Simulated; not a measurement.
Start from LiCl in the rock salt structure (space group Fm-3m, No. 225; a = 5.064 Å). Axes: x, y, z lie along the cube axes.

All numbers come from plane-wave PAW DFT at the PBEsol level (unnamed code 420 eV), no spin-orbit coupling.

Base values:

| Property | Result |
|---|---|
| Shortest interatomic distance | 2.532 Å |

Now apply this change: the cell is compressed by 3.00 % along z with no lateral relaxation; the atoms relax in the strained cell.

### Question
Predict the new valence-band top at Γ, stress, energy relative to the base and shortest interatomic distance.

### Answer
The valence-band top at Γ (three highest levels, from the VBM) is 0.00, 0.00, -0.10 eV; the stress (xx, yy, zz, yz, xz, xy; compression positive) amounts to (0.68, 0.68, 2.29, 0.00, 0.00, 0.00) GPa; the energy grows by 3.3 meV/atom; the shortest interatomic distance falls by 0.076 Å to 2.456 Å.

The levels and masses belong to the bands next to the band gap. No phonon test of stability was made.
